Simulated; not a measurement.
Cubic perovskite PbTiO₃ (cubic high-temperature phase) was calculated with PBE+SOC (plane waves, PAW).

Run with plane-wave cutoff 520 eV, 8×8×8 k mesh, Fermi–Dirac smearing 0.01 eV, PAW data made under PBE.

Response to compression and expansion:

```tsv
V (Å³/atom)	P (GPa)	direct gap at Γ (eV)	smallest gap on the k mesh (eV)
11.729	12.27	2.685	1.535
11.978	7.73	2.646	1.568
12.228	3.65	2.605	1.595
12.478	0.00	2.563	1.619
12.727	-3.27	2.521	1.638
12.977	-6.20	2.479	1.655
13.226	-8.83	2.436	1.668
```

The fundamental gap (1.62 eV at the equilibrium volume, with added k points) lies elsewhere than Γ–Γ.

Note: the relaxation could not lower the start's symmetry, so the cell can be a saddle point above a distorted one.

The program is a first-principles code.
